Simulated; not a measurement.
For fluorite SrCl₂ at 600 K, the quasi-harmonic free energy with the program, PBEsol functional, plane-wave PAW gives a volume expansion coefficient α_V = 116.17 × 10⁻⁶ K⁻¹, an isothermal bulk modulus B_T = 25.9 GPa, a molar volume V_m = 52.410 cm³/mol and C_V = 74.24 J/(mol K). Dynamical quadrupoles are not included in the interpolation of the phonons between the solved wave vectors.

Problem. Work out the Grüneisen parameter, C_P and the adiabatic bulk modulus.

Solution. γ = α_V B_T V_m / C_V = 2.13. C_P − C_V = α_V² B_T V_m T = 11.01 J/(mol K), so C_P = 85.25 J/(mol K). B_S = B_T C_P/C_V = B_T (1 + α_V γ T) = 29.8 GPa.

The PAW data sets were generated under PBE and serve the other functionals too.
